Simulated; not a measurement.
Effect of isotropic strain −3.31 % on La2O3

Start from La$_{2}$O$_{3}$ (space group P-3m1, No. 164; a = 3.9065 Å, c = 6.0394 Å).

Perturbation: an isotropic linear strain of −3.31 %; the atoms relax in the strained cell.

Calculations: PBEsol (PAW; 420 eV plane waves; without spin-orbit coupling), earlier PAW set. k-mesh 10×10×6 (Γ-centred); smearing 0.05 eV (Fermi–Dirac).

* **Volume per atom**: 14.43 Å³ (base 15.96 Å³)
* **Space group**: P-3m1 (No. 164) (base P-3m1 (No. 164))
* **Shortest interatomic distance**: 2.281 Å (base 2.349 Å)
* **Energy relative to the base (free energy F)**: +72 meV/atom
* **Pressure (mean of the normal stresses, compression positive)**: 16.43 GPa (base 0.01 GPa)
* **Band gap**: 3.73 eV (base 3.77 eV)
* **Gap character**: indirect, K → M (base indirect, a point on the H–A line → K)
* **Smallest direct gap**: 3.79 eV (base 3.86 eV)
* **Width of the top valence band**: 0.67 eV (base 0.41 eV)
* **Hole mass**: 3.0 mₑ along c, 0.89 mₑ across (at K)
* **Largest internal atomic displacement**: 0.034 Å

Final structure:

```yaml
crystal:
  lattice:
    - [3.77715, 0.00000, 0.00000]
    - [-1.88858, 3.27111, 0.00000]
    - [0.00000, 0.00000, 5.83951]
  atoms:
    - { symbol: La, position: [0.33333, 0.66667, 0.23955] }
    - { symbol: La, position: [0.66667, 0.33333, 0.76045] }
    - { symbol: O, position: [0.00000, 0.00000, 0.00000] }
    - { symbol: O, position: [0.33333, 0.66667, 0.64583] }
    - { symbol: O, position: [0.66667, 0.33333, 0.35417] }
```

Cost of the whole job for the changed cell (relaxation, final SCF and bands): around 40 core-seconds (rough).

Effective masses come from finite differences of ±0.01 Å⁻¹. Stability against distortions was not tested.
